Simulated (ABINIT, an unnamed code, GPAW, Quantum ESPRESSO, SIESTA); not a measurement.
Ir (Fm-3m, 1 atom in the cell) computed with different codes at matched settings

Self-consistent single point.

```yaml
crystal:
  lattice:
    - [0.00000, 1.95067, 1.95067]
    - [1.95067, 0.00000, 1.95067]
    - [1.95067, 1.95067, 0.00000]
  atoms:
    - { symbol: Ir, position: [0.00000, 0.00000, 0.00000] }
```

All programs got the same cell, k-point mesh and kind of occupations (in the unnamed code's words: kpoints.mp_grid.grid = 14 14 14; scf.occupations.method = gaussian; scf.occupations.width = 0.01 Ry); potentials, basis and cutoffs are each program's usual ones.

| code | model | pressure (GPa) | k-points | cutoff |
|---|---|---|---|---|
| SIESTA | GGA PBE, numerical atomic orbitals TZP, PseudoDojo PBE standard norm-conserving potentials (rewritten from UPF to PSML) | -11.37 | 1484 | grid 300 Ry |
| ABINIT | PBE, PAW (JTH v2.0 PBE PAW) | -7.90 | 104 | 20 Ha |
| GPAW | PBE, GPAW PAW datasets PBE (gpaw-data 1.0.1) | -8.74 | 104 | 550 eV |
| unnamed code | PBE, PAW files | -7.62 | 104 | default |
| Quantum ESPRESSO | PBE, PSlibrary PAW (PBE) pseudopotentials | -8.25 | 104 | 35 Ry |

The starting cell comes from a database of computed structures (which also holds hypothetical and non-ambient phases and stackings), without a prior relaxation at this level. Its lattice was rescaled by a random factor within 2.5 % of one. On the unnamed code's run: Spin-orbit coupling is off. Spin polarisation is off. In the base run, with a pressure of about -8 GPa the cell is away from its equilibrium volume at this level.

Q: Why do the programs differ, and what cannot be compared?

A: Differences of this kind can come from the potentials, where these differ, and from what each basis and cutoff leave unconverged. The valence holds different numbers of electrons (SIESTA 17, ABINIT 15, GPAW 15, the unnamed code 17, Quantum ESPRESSO 9). The zero of total energies and Fermi levels follows the potentials and each program's conventions, so they are not compared here. SIESTA uses small atom-centred bases, whose incompleteness enters pressures, forces and empty levels differently from a plane-wave cutoff. The unnamed code's pressure is given at a fixed set of plane waves, as the other plane-wave codes print theirs; with its correction for the finite basis it is -7.54 GPa. The smearing widths agree to well under one per cent, so they don't explain the differences. The programs reduce the same mesh by symmetry to different extents, which changes the work and not the result. In the pressure, SIESTA (by 3.30) lies more than 1 GPa from the median of the plane-wave programs.

Left out of this page: Elk and FLEUR (not drawn, or without a comparable value).

Keys are those of the unnamed code.
